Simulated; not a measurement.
Consider this model of amorphous Ti20O39Cl2. The frame is taken from the quench, at a set temperature of 300 K (mean kinetic temperature of the stretch 314 K), run with the CHGNet potential and a short-range wall. Oxygen atoms were pushed apart under 1.9 Å during the dynamics, to hinder bonds among them. The volume is set by the preparation, not predicted. It is a model cell: composition and starting density were chosen by hand, and all elements were melted together. The stretch lasted under a few ps.

```yaml
crystal:
  lattice:
    - [9.18810, 0.00000, 0.00000]
    - [0.00000, 9.18810, 0.00000]
    - [0.00000, 0.00000, 9.18810]
  atoms:
    - { symbol: Ti, position: [0.45330, 0.70589, 0.39386] }
    - { symbol: Ti, position: [0.81827, 0.07283, 0.62826] }
    - { symbol: Ti, position: [0.15409, 0.13691, 0.72662] }
    - { symbol: Ti, position: [0.17940, 0.95634, 0.33670] }
    - { symbol: Ti, position: [0.57717, 0.50444, 0.78572] }
    - { symbol: Ti, position: [0.06170, 0.20837, 0.06331] }
    - { symbol: Ti, position: [0.18752, 0.49255, 0.89192] }
    - { symbol: Ti, position: [0.40471, 0.78195, 0.72345] }
    - { symbol: Ti, position: [0.25771, 0.44254, 0.56533] }
    - { symbol: Ti, position: [0.98223, 0.22283, 0.42752] }
    - { symbol: Ti, position: [0.96571, 0.73080, 0.07634] }
    - { symbol: Ti, position: [0.63948, 0.37713, 0.47217] }
    - { symbol: Ti, position: [0.76555, 0.81862, 0.84112] }
    - { symbol: Ti, position: [0.91508, 0.79522, 0.38224] }
    - { symbol: Ti, position: [0.03340, 0.74381, 0.67080] }
    - { symbol: Ti, position: [0.34674, 0.71648, 0.07174] }
    - { symbol: Ti, position: [0.53721, 0.11987, 0.87520] }
    - { symbol: Ti, position: [0.41265, 0.20025, 0.17632] }
    - { symbol: Ti, position: [0.43451, 0.10298, 0.53412] }
    - { symbol: Ti, position: [0.55746, 0.46364, 0.08993] }
    - { symbol: O, position: [0.49393, 0.64037, 0.18448] }
    - { symbol: O, position: [0.79435, 0.84088, 0.02939] }
    - { symbol: O, position: [0.26888, 0.27913, 0.08570] }
    - { symbol: O, position: [0.23022, 0.31625, 0.75400] }
    - { symbol: O, position: [0.10495, 0.82358, 0.46004] }
    - { symbol: O, position: [0.69783, 0.02504, 0.82011] }
    - { symbol: O, position: [0.29675, 0.58361, 0.42960] }
    - { symbol: O, position: [0.38388, 0.50541, 0.98672] }
    - { symbol: O, position: [0.62882, 0.14969, 0.52498] }
    - { symbol: O, position: [0.31631, 0.81818, 0.24817] }
    - { symbol: O, position: [0.15749, 0.65655, 0.02299] }
    - { symbol: O, position: [0.54903, 0.31906, 0.90028] }
    - { symbol: O, position: [0.20714, 0.83167, 0.71915] }
    - { symbol: O, position: [0.07687, 0.14221, 0.25300] }
    - { symbol: O, position: [0.91445, 0.91596, 0.71755] }
    - { symbol: O, position: [0.42683, 0.82510, 0.91656] }
    - { symbol: O, position: [0.61351, 0.72206, 0.75309] }
    - { symbol: O, position: [0.91556, 0.64241, 0.23232] }
    - { symbol: O, position: [0.04659, 0.87160, 0.19423] }
    - { symbol: O, position: [0.12352, 0.55330, 0.70644] }
    - { symbol: O, position: [0.70025, 0.42146, 0.66192] }
    - { symbol: O, position: [0.95815, 0.20986, 0.64679] }
    - { symbol: O, position: [0.58294, 0.56673, 0.44757] }
    - { symbol: O, position: [0.67921, 0.53868, 0.96054] }
    - { symbol: O, position: [0.04878, 0.39157, 0.98005] }
    - { symbol: O, position: [0.92274, 0.68437, 0.83813] }
    - { symbol: O, position: [0.18255, 0.08426, 0.53067] }
    - { symbol: O, position: [0.39825, 0.57512, 0.70623] }
    - { symbol: O, position: [0.10837, 0.37871, 0.46237] }
    - { symbol: O, position: [0.82747, 0.33917, 0.40664] }
    - { symbol: O, position: [0.48270, 0.07140, 0.05339] }
    - { symbol: O, position: [0.42925, 0.31626, 0.53225] }
    - { symbol: O, position: [0.36299, 0.08332, 0.33163] }
    - { symbol: O, position: [0.09674, 0.07794, 0.91432] }
    - { symbol: O, position: [0.43764, 0.86487, 0.53413] }
    - { symbol: O, position: [0.55764, 0.33002, 0.25610] }
    - { symbol: O, position: [0.89266, 0.68475, 0.53410] }
    - { symbol: O, position: [0.37304, 0.07110, 0.73752] }
    - { symbol: O, position: [0.90523, 0.02178, 0.44917] }
    - { symbol: Cl, position: [0.67508, 0.86246, 0.31850] }
    - { symbol: Cl, position: [0.80743, 0.20696, 0.08094] }
```

Method: PBE, scalar-relativistic without spin-orbit coupling (plane waves to 420 eV, PAW). Sampling: the zone centre alone; Fermi-Dirac width 0.02 eV; no spin polarisation.

Problem. What static pressure (without the ions' kinetic part) does the frame have on this sampling and cutoff?

Solution. 3.02 GPa

Problem. Give the DFT forces beside those of the CHGNet potential, and the mean absolute difference of the components.

Solution. 
```csv
atom,Fx,Fy,Fz,Fx CHGNet,Fy CHGNet,Fz CHGNet
Ti1,-0.46,-0.63,-0.95,-0.45,-0.35,-0.42
Ti2,0.06,-0.49,-0.21,-0.19,-0.44,-0.34
Ti3,0.62,-0.30,0.46,0.72,-0.34,0.20
Ti4,0.30,0.04,-0.73,0.25,0.38,-0.55
Ti5,0.87,0.14,0.01,0.61,0.09,0.00
Ti6,0.03,-0.28,-1.33,0.29,-0.33,-1.05
Ti7,-0.35,-1.39,-0.30,0.04,-1.06,-0.40
Ti8,-1.05,0.10,-0.12,-0.95,0.19,-0.51
Ti9,-0.19,0.69,-0.21,0.09,0.51,-0.04
Ti10,1.33,1.18,-0.61,0.83,0.81,-0.45
Ti11,-0.58,1.08,-1.02,-0.44,1.05,-1.04
Ti12,-0.01,0.06,-0.15,-0.26,0.04,-0.23
Ti13,1.11,-0.39,0.77,0.66,-0.27,0.14
Ti14,-0.58,-0.70,-1.74,-0.60,0.00,-1.49
Ti15,0.59,-0.88,0.62,0.58,-0.60,0.92
Ti16,0.65,1.11,-0.65,0.45,0.91,-0.63
Ti17,-1.62,0.98,0.07,-1.44,0.83,-0.37
Ti18,0.53,-0.05,2.30,0.82,0.33,1.80
Ti19,-0.96,0.18,-0.44,-0.92,0.09,-0.20
Ti20,0.05,1.02,-0.19,-0.22,0.06,0.07
O21,1.10,-1.11,0.42,0.84,-0.83,0.24
O22,0.30,-0.43,0.07,0.22,-0.38,0.09
O23,-0.75,-0.50,0.18,-1.01,-0.19,-0.01
O24,-0.08,-0.10,0.04,-0.11,0.04,0.29
O25,0.17,-0.17,0.52,0.16,-0.22,0.27
O26,-0.02,0.31,-1.61,0.11,0.47,-1.27
O27,0.78,0.73,0.13,0.83,0.73,0.03
O28,-0.27,1.34,-0.28,-0.71,1.32,-0.19
O29,0.74,-1.17,1.17,0.82,-1.09,0.85
O30,-0.18,0.62,0.04,-0.06,0.40,-0.14
O31,0.49,0.14,-0.51,0.39,0.06,-0.37
O32,-0.44,-1.26,-0.38,-0.16,-1.20,-0.23
O33,0.35,-0.38,0.40,0.30,-0.29,0.39
O34,0.16,0.03,1.17,0.13,-0.01,0.86
O35,-0.47,0.82,-0.71,-0.38,0.75,-0.61
O36,-0.94,-0.63,1.89,-0.73,-0.36,1.78
O37,0.50,-0.47,-0.50,0.48,-0.41,-0.35
O38,-0.87,-0.66,1.22,-0.72,-0.91,1.27
O39,-0.12,0.94,0.33,0.03,0.83,0.29
O40,0.12,0.20,0.06,0.01,0.10,0.07
O41,-0.57,-0.22,-0.03,-0.22,-0.19,0.07
O42,-0.65,-0.43,0.67,-0.37,-0.14,0.85
O43,0.34,0.01,-0.14,0.33,0.18,-0.06
O44,0.46,0.51,0.82,0.73,0.69,0.53
O45,-0.48,0.55,-0.30,-0.49,0.48,-0.32
O46,0.13,0.34,0.83,0.31,-0.05,0.71
O47,0.44,0.28,-0.19,0.35,0.22,-0.25
O48,-0.40,0.06,0.21,-0.40,-0.19,0.05
O49,-0.02,-0.95,-0.27,-0.01,-0.89,-0.29
O50,-0.32,-0.45,-0.29,-0.14,-0.44,-0.26
O51,0.63,-1.08,-0.67,0.60,-1.04,-0.47
O52,-0.74,-0.34,0.06,-0.74,-0.43,0.12
O53,0.13,-0.06,0.57,0.14,-0.09,0.70
O54,0.04,0.82,0.22,-0.07,0.62,0.20
O55,0.26,0.23,-0.11,0.36,0.23,-0.14
O56,-0.72,0.41,-1.37,-0.48,0.37,-0.99
O57,-0.61,-0.32,-0.01,-0.64,-0.54,0.16
O58,2.00,0.48,-0.06,1.52,0.48,-0.02
O59,-1.09,0.15,0.64,-1.07,-0.10,0.43
Cl60,-0.16,0.30,0.19,-0.15,0.06,0.36
Cl61,0.42,-0.03,0.00,0.16,0.08,-0.09
```
(forces in eV/Å)
Mean absolute difference 0.162 eV/Å against an r.m.s. DFT component of 0.68 eV/Å.
